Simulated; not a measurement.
**SiS₂ (I-42d, No. 122; start COD 1528804; the formula has other measured phases): smallest direct gap on the k points sampled by level of theory**

No measured value is used here.

```json
[
 {"level (code)": "PBEsol", "value (eV)": "2.96", "cell (Å³/atom)": "21.34"},
 {"level (code)": "r²SCAN", "value (eV)": "3.45", "cell (Å³/atom)": "21.34"},
 {"level (code)": "r²SCAN+rVV10", "value (eV)": "3.47", "cell (Å³/atom)": "21.69"},
 {"level (code)": "HSE06", "value (eV)": "(withheld)", "cell (Å³/atom)": "21.34"},
 {"level (code)": "r²SCAN0", "value (eV)": "4.98", "cell (Å³/atom)": "21.34"}
]
```

Question: Fill in the missing entries.

Answer: 
- HSE06, value (eV): 4.07

Computed values are for a static lattice.  r²SCAN+rVV10: the relaxation could not lower the start's symmetry, so the cell can be a saddle point above a distorted one. Values are at the measured cell; r²SCAN+rVV10 at the level's own equilibrium cell. Cutoffs and k meshes differ between the levels. The program's density-functional and Hartree–Fock values are scalar-relativistic unless marked +SOC, with PAW data made under PBE.
